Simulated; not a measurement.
The reference is PbTiO3 in the cubic perovskite structure (space group Pm-3m, No. 221; a = 3.9192 Å).

Calculations: plane-wave PAW DFT at the PBEsol level (unnamed code 420 eV), no spin-orbit coupling.

Base values:

* **Width of the top valence band**: 1.34 eV
* **Valley order**: Γ 1.57 eV; a point along ⟨100⟩, about 0.1 Å⁻¹ from Γ 1.57 eV; X along ⟨100⟩ 1.57 eV; a point along ⟨111⟩, about 0.7 Å⁻¹ from Γ 2.60 eV

It is then changed as follows: every lattice vector is shortened by 2.62 %; the atoms relax in the strained cell.

Problem. What happens to the width of the top valence band, energy relative to the base, valley order and mean gap deformation potential ΔEg/Δln V?

Solution. The width of the top valence band rises by 0.276 eV, from 1.34 eV to 1.61 eV; the energy grows by 49 meV/atom; the valley order (the lowest conduction-band minima on the path, energy above the VBM, named in the base's zone) goes from Γ 1.57 eV; a point along ⟨100⟩, about 0.1 Å⁻¹ from Γ 1.57 eV; X along ⟨100⟩ 1.57 eV; a point along ⟨111⟩, about 0.7 Å⁻¹ from Γ 2.60 eV to X along ⟨100⟩ 1.42 eV; a point along ⟨111⟩, about 0.7 Å⁻¹ from Γ 2.57 eV; the mean gap deformation potential ΔEg/Δln V amounts to +1.9 eV.

Spin-orbit coupling, missing from the scalar runs, can matter with Pb. Stability against distortions was not tested. All final runs are without spin polarisation. Many cubic perovskites are stable only at high temperature; tilts and polar distortions were not tested. This is not the structure that PbTiO3 has at room temperature and ambient pressure.
